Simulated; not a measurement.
**How the cohesive energy of Pt (model structure, started from the simple cubic type, Pm-3m, No. 221, 1 atom in the cell) moves with the method**

No measured value is used here.

| level (code) | value (eV/atom) | cell (Å³/atom) |
|---|---|---|
| LDA | 6.58 | 16.96 |
| PBE | 5.08 | 18.07 |
| PBEsol | 5.87 | 17.31 |
| r²SCAN | 5.25 | 17.65 |

Free atoms are spin-polarised, in the lowest state found; at levels without +SOC their spin–orbit coupling is left out.  Density-functional levels without +SOC have no spin–orbit coupling, which shifts binding energies of heavy elements. LDA, PBE, PBEsol: the free atom has partly filled degenerate levels, so its electronic state is in doubt. Each level is taken at its own relaxed cell. Cutoffs differ between the levels. The program's density-functional and Hartree–Fock values are scalar-relativistic unless marked +SOC, with PAW data made under PBE.

A model structure was made by putting elements into a prototype or built by hand; it is no filed structure, need not be a known phase, and can be a saddle point held by its symmetry.

The program is an electronic-structure code.
